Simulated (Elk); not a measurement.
Short convergence ladders for W (Im-3m, 1 atom in the cell)

```xyz
1
Lattice="-1.5721 1.5721 1.5721 1.5721 -1.5721 1.5721 1.5721 1.5721 -1.5721" Properties=species:S:1:pos:R:3 pbc="T T T"
W      0.0000     0.0000     0.0000
```

Base method: PBE, all-electron FP-LAPW, Elk's shipped species files, APW+lo basis with extra local orbitals run with Elk.

Base settings: xctype = 20; rgkmax = 8; stype = 3; swidth = 0.00367493 Ha; ngridk = 7 7 7; gmaxvr = 14 1/bohr; nxlo = 2; lorbcnd = true; rmtscf = 0.86; lmaxi = 2.

**The k-point mesh at a smearing width of 0.05 eV**

In this ladder: swidth = 0.00183747 Ha.

The second cell is the first with its lattice scaled by 0.98.

Only quantities that move along the ladder and can be compared are tabulated.

```csv
ngridk,free energy less the last step's (meV/atom),energy of the compressed cell less the first (meV/atom)
5 5 5,-50.48,153.57
6 6 6,-51.61,141.39
8 8 8,0.66,159.15
9 9 9,-14.44,152.95
11 11 11,19.90,154.40
13 13 13,-14.02,152.24
16 16 16,-4.74,151.96
19 19 19,-2.30,152.01
29 29 29,0.00,153.34
```

Coarsest ngridk that holds the free energy within 2 meV/atom: not settled: the last two steps still differ by 2.3 meV/atom, over half the tolerance, so the ladder does not show it.

Coarsest ngridk that holds the energy of the compressed cell less the first within 2 meV/atom: not settled: the last two steps still differ by 1.3 meV/atom, over half the tolerance, so the ladder does not show it.

**The width of Gaussian smearing**

In this ladder: stype = 0; ngridk = 12 12 12.

Narrow widths need finer meshes than wide ones, so the last steps can hold mesh noise.

Only quantities that move along the ladder and can be compared are tabulated; pressure and forces are left out, as mesh noise rules them at narrow widths.

```tsv
swidth	total energy (no entropy term) less the last step's (meV/atom)
0.0367493 Ha	139.83
0.0183747 Ha	26.46
0.0110248 Ha	8.36
0.00734986 Ha	3.53
0.00367493 Ha	0.65
0.00183747 Ha	0.00
```

Widest swidth that holds the total energy (no entropy term) within 2 meV/atom of the last step, with all finer ones: 0.00367493 Ha; the step before is off by 3.5 meV/atom.

**The SCF threshold**

Moved along: epsengy.

The mesh stays at the base's, so the ladder's end is converged at best in this setting alone.

Only quantities that move along the ladder and can be compared are tabulated.

```csv
epspot,free energy less the last step's (meV/atom)
3.7e-05 Ha,2.38
3.7e-06 Ha,0.07
3.7e-07 Ha,0.00
3.7e-08 Ha,0.00
```

Coarsest epspot that holds the free energy within 1 meV/atom of the last step, with all finer ones: 3.7e-06 Ha; the step before is off by 2.4 meV/atom.

On the base run: the starting cell has typed, rounded lattice constants, without a prior relaxation at this level. Its lattice was rescaled by up to half a per cent. Spin polarisation is off. Values depend on the basis (sphere radii, cutoffs, local orbitals), which need not be converged.

Left out of this page: 2 runs of the series outside the window shown, repeating another row's setting, or not comparable; 5 runs of the series failed or unconverged.
